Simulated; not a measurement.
The reference is ZrSiO4 (space group I4_1/amd, No. 141; a = 6.616 Å, c = 5.977 Å). Axes: x, y, z lie along a, b, c of the conventional cell.

The values are results of DFT with PBEsol, PAW potentials and a 420 eV plane-wave cutoff, no SOC, not measurements.

Before the change:

- Shortest interatomic distance: 1.630 Å

The change: uniaxial strain ε_xx = +1.20 %, all other strain components held at zero, atoms relaxed at fixed cell.

Question: What does the calculation give for the stress, energy relative to the base and shortest interatomic distance after the change?

Answer: The stress (xx, yy, zz, yz, xz, xy; compression positive) is (-4.57, -0.75, -1.72, 0.00, 0.00, 0.00) GPa; the energy grows by 1.9 meV/atom; the shortest interatomic distance rises by 0.0035 Å, from 1.630 Å to 1.634 Å.

No phonon test of stability was made.
